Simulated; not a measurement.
Functionals compared on a constructed model of the (100) surface of fcc Ni, ferromagnetic, with the Fe moment started against the host's, a pseudomorphic layer of Fe in the host's stacking (bottom of the slab: a bare face, its two planes held), in the program (plane waves, PAW). The structure was relaxed with PBE; the other rows are single points on it. Cutoff 420 eV.

Set-up: 7 atoms, 10.8 Å thick at the start; mesh 15x15x1; 0.1 eV smearing; dipole correction on; 2 atoms held, the rest relaxed; held to the start's symmetry, so lower structures may exist; spin-polarised, ending with the moments of Fe and of the Ni layer beneath it against those of the other Ni layers, which nearly cancel to about 0.5 μB a cell (given as a size); orders that need a larger cell were not tried, no spin-orbit, no U. In PBE it lies 0.11 eV a 1x1 cell over the lowest computed structure of the same composition (the same Fe layer, its moment not started against the host's), so this is a higher magnetic state. These notes are the PBE run's.

| functional | work function of the top face (eV) | magnetic moment of the cell (μB) | rough cost of the single point |
|---|---|---|---|
| PBE | 4.67 | 0.50 | – |
| RPBE | ? | 0.48 | around 5 core-minutes (rough) |

### Question
Some entries are withheld; supply them.

### Answer

- RPBE, work function of the top face (eV): 4.50

The program is a first-principles code.
